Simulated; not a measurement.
Li on the 1x1 (101) surface of tetragonal HfO2 (a metastable polymorph) (cut with top plane O), one in a 1x1 cell, energies for each (23.0 Å²). Energies are against an atom of bcc Li, without zero-point or thermal terms; each row is named by its start (#2, #3: further inequivalent places of a kind). No converged result for: 3 more starts.

Host crystal: tetragonal HfO2, with a band gap (PBE, scalar-relativistic without spin-orbit coupling).

Computed with PBE (plane waves to 420 eV, PAW).

Model: 19-atom slab, 7.6 Å thick at the start under the adsorbate (thin: gaps and levels are the slab's own), 6x3x1 mesh, Fermi-Dirac 0.01 eV, dipole correction, 8 atoms held, the rest relaxed; each run with such symmetry as its start has; spin-polarised, no spin-orbit, no U, no dispersion correction.

A negative adsorption energy means that the adsorbate is more stable on the surface than in its reference. Starts that drift may end in the same place. Heights count from the host atoms within 0.3 Å of the top one. Moments of ungapped slabs depend on the mesh. The cell has an odd number of electrons, so a moment of zero here means a part-filled band, not a closed shell. The start over O at depth 1.5 Å ends with nearly the same height and Li–O distance as the rows at 0.23 eV, but in another electronic state, as its moment and vacuum step show; such small energy differences don't rank sites.

```csv
starting site,E_ads (eV),height (Å),nearest host atom (Å),host atoms nearby (not all bonded),change of the vacuum step (eV),lateral drift (Å),moment (μB)
top O,0.23,1.69,O 1.79,2 Hf + O,-0.24,0.4,0.0
top O #2,0.52,1.79,O 1.86,2 Hf + O,-0.15,0.1,1.0
top Hf,0.23,1.69,O 1.78,2 Hf + O,-0.25,2.3,0.0
over O at depth 1.5 Å,0.25,1.66,O 1.80,2 Hf + O,-0.89,1.5,0.9
hollow beside Hf,0.23,1.68,O 1.78,2 Hf + O,-0.27,2.0,0.0
hollow Hf-Hf-O-O-O over O at depth 1.8 Å,0.55,0.85,O 2.06,3 Hf + 3 O,-1.11,0.2,1.0
```
